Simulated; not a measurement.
Functionals compared on a constructed model of the (110) surface of bcc W, a pseudomorphic layer of Pd in the host's stacking (bottom of the slab: a bare face, its two planes held), in the program (plane waves, PAW). The structure was relaxed with PBE; the other rows are single points on it. Cutoff 420 eV.

Slab: 7 atoms, 14.0 Å thick at the start with caps and adatoms (thin: gaps and levels are the slab's own); k 14x14x1, smearing 0.1 eV, dipole-corrected; 2 atoms held, the rest relaxed; symmetry of the start imposed; no spin, no spin-orbit, no U. It is one candidate, not shown to be the stable structure of the face. These notes are the PBE run's.

```json
[
 {"functional": "PBE", "work function of the top face (eV)": "4.47", "rough cost of the single point": "–"},
 {"functional": "RPBE", "work function of the top face (eV)": "…", "rough cost of the single point": "very roughly 30 core-seconds"}
]
```

Q: What belongs in the gaps?

A: 
- RPBE, work function of the top face (eV): 4.27

The program is a first-principles code.
